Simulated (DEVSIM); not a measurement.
Device: abrupt CdTe n-p junction, at 350 K.

| layer (left to right) | material | thickness (μm) | Nd (cm⁻³) | Na (cm⁻³) | τn (s) | τp (s) |
|---|---|---|---|---|---|---|
| 1 | CdTe | 0.410 | 2.4e15 | - | 1e-9 | 1e-9 |
| 2 | CdTe | 42.0 | - | 4e17 | 1e-9 | 1e-9 |

Left contact: ohmic. Right contact: ohmic. Voltage is applied to the left contact. Recombination: SRH at mid-gap, Auger. Mobility is μmin + (μ − μmin)/(1 + (N/Nref)^α).

This is a model device: material constants are rounded textbook-type values typed into the input, and sizes, dopings and lifetimes were drawn at random. Values at 300 K; Nc and Nv go as T^1.5, mobilities as T to minus their exponent, the gap by Varshni's rule with the affinity fixed.

| parameter | CdTe |
|---|---|
| gap (eV) | 1.5 |
| affinity (eV) | 4.28 |
| permittivity | 10.2 |
| Nc (cm⁻³) | 8e17 |
| Nv (cm⁻³) | 1.8e19 |
| μn (cm²/Vs) | 1000 |
| μp (cm²/Vs) | 80 |
| μn,min | 100 |
| μp,min | 10 |
| Nref,n | 1e17 |
| Nref,p | 1e17 |
| αn | 0.6 |
| αp | 0.6 |
| T exponent of μn | 1.7 |
| T exponent of μp | 1.5 |
| Cn (cm⁶/s) | 1e-30 |
| Cp (cm⁶/s) | 1e-30 |
| Varshni α (eV/K) | 0.00031 |
| Varshni β (K) | 108 |

Model (solved in DEVSIM): 1D drift-diffusion, Boltzmann statistics, complete ionisation; no tunnelling, impact ionisation, image-force lowering or self-heating.

The thickness of layer 2 was swept, all else fixed.

| thickness of layer 2 (μm) | dark forward voltage at 1 A/cm² (V) |
|---|---|
| 8.4 | 0.902 |
| 15 | 0.902 |
| 25 | 0.903 |
| 42 | 0.904 |
| 71 | 0.906 |
| 130 | 0.910 |
| 210 | 0.915 |

From the first row to the last the dark forward voltage at 1 A/cm² goes from 0.902 to 0.915.
